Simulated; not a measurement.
A relaxation of cell and atoms of FeRh (Pm-3m, 2 atoms in the cell) with the program.

Method of the run: LDA (PW92), default PAW files made with PBE (plane waves).

The change in words: atoms on their sites; basis.ecutwfc: 420 eV → 210 eV; relax: default → cell and atoms. Reference geometry:
```yaml
crystal:
  lattice:
    - [3.00705, 0.00000, 0.00000]
    - [0.00000, 3.00705, 0.00000]
    - [0.00000, 0.00000, 3.00705]
  atoms:
    - { symbol: Fe, position: [0.00000, 0.00000, 0.01663], spin: 4.0 }
    - { symbol: Rh, position: [0.50000, 0.50000, 0.50000], spin: 1.0 }
```
(The spins are starting values, not results.)

Reference input (self-consistent single point, DFT, LDA (PW92), plane waves, default PAW files made with PBE): basis.ecutwfc = 420 eV; kpoints.mp_grid.grid = 9 9 9; hamiltonian.xc = lda; hamiltonian.pseudopotentials = {kind: paw} (the program's default PAW files); magnetization.spin_polarized = true; scf.occupations.method = gaussian; scf.occupations.width = 0.1 eV. This run's input differs from it in these lines:

Input:
```diff
@@ -7,6 +7,6 @@
   atoms:
-    - { symbol: Fe, position: [0.00000000, 0.00000000, 0.01662800], spin: 4.0 }
+    - { symbol: Fe, position: [0.00000000, 0.00000000, 0.00000000], spin: 4.0 }
     - { symbol: Rh, position: [0.50000000, 0.50000000, 0.50000000], spin: 1.0 }
 basis:
-  ecutwfc: 420.0
+  ecutwfc: 210.0
 kpoints:
@@ -20,2 +20,4 @@
   occupations: { method: gaussian, width: 0.1 }
+relax:
+  cell: {}
 output:
```

The program printed (abridged):

```
   [... SCF lines of the steps left out ...]
relax step   1: F+E_penalty+E_count = -10679.47096836 eV  Δ(F+E_penalty+E_count) = +0.000e0 eV  max|allowed force component| = 2.676e-29 eV/Å  Δτ_max = 0.0000 Å  P = -8.043 GPa  Ω = 27.191 Å³  (12 SCF iters, dr2 threshold 1.00e-7 eV, accepted)
relax step   2: F+E_penalty+E_count = -10683.71662302 eV  Δ(F+E_penalty+E_count) = -4.246e0 eV  max|allowed force component| = 2.334e-30 eV/Å  Δτ_max = 0.0000 Å  P = +106.597 GPa  Ω = 25.831 Å³  energy of the carried Pulay correction = +4.662e0 eV  [...]
   [... lines left out ...]
relax step 119: F+E_penalty+E_count = -10679.83880245 eV  Δ(F+E_penalty+E_count) = -1.330e-1 eV  max|allowed force component| = 1.035e-29 eV/Å  Δτ_max = 0.0000 Å  P = -0.004 GPa  Ω = 25.906 Å³  energy of the carried Pulay correction = +1.326e-1 eV  [...]
relax step 120: F+E_penalty+E_count = -10679.83880247 eV  Δ(F+E_penalty+E_count) = -1.748e-8 eV  max|allowed force component| = 1.538e-29 eV/Å  Δτ_max = 0.0000 Å  P = -4.946 GPa  Ω = 25.906 Å³  stress off target by 4.95e0 GPa  SCF on the basis [...]
basis re-selected at this cell: Δ(F+E_penalty+E_count) = -1.748e-8 eV, ΔP = -4.942 GPa vs the last step
   [... lines left out ...]
Absolute magnetization: 4.0861 μB (∫|ρ↑−ρ↓|, with the PAW one-centre terms)
Free energy (F): -10679.838802 eV
Fermi energy:    19.618256 eV
Error: variable-cell relaxation did not converge after 120 `relax_step` rows, as none of its last 39 fresh-basis SCF(s) at a relaxed cell met both thresholds with a finite energy. The last misses `relax.cell.stress_tol`: largest allowed force component 1.54e-29 eV/Å (`relax.f_tol` 1.00e-2 eV/Å), stress off the target on the free part of the cell 4.95e0 GPa (`relax.cell.stress_tol` 5.00e-2 GPa), F+E_penalty+E_count -10679.83880247 eV. The closest is row 39, whose structure comes with this error. Larger ratio of force or stress to its threshold at each such SCF whose figures are numbers: 119.457, 121.105, 75.954, 42.906, 27.252, 42.461, 59.339, 37.701, 17.364, 31.652, 8.070, 11.562, [...]
   [... lines left out ...]
to start a new deck from the relaxed geometry:
  cell:  # Å, volume = 26.6414 Å³
    - [2.9866591370624627, -5.2526729967623746e-33, -6.826017328934966e-34]
    - [-6.825515784678617e-33, 2.9866591370624627, 5.135813185032629e-34]
    - [-6.5050290048704274e-34, 5.135813185032629e-34, 2.9866591370624627]
  atoms:
    - { symbol: Fe, position: [1.0922273882769802e-46, -2.142679634346702e-48, -1.5984769307559918e-47] }
    - { symbol: Rh, position: [0.5, 0.5, 0.5] }
```

The relaxation ended unconverged, so the cell printed under "relaxed geometry" is not an equilibrium cell. At 210 eV the plane-wave basis is too small: when it is re-selected at the same volume, the pressure jumps from -0.004 to -4.946 GPa. The moments started parallel (ferromagnetic), and this two-atom cell cannot hold the antiferromagnetic order of FeRh's ground state.

The starting cell comes from a database of computed structures (which also holds hypothetical and non-ambient phases and stackings), without a prior relaxation at this level. Its lattice was rescaled by up to half a per cent. The cutoff lies below the one recommended for these files.

Cost on one core of a shared machine: roughly 3 min.
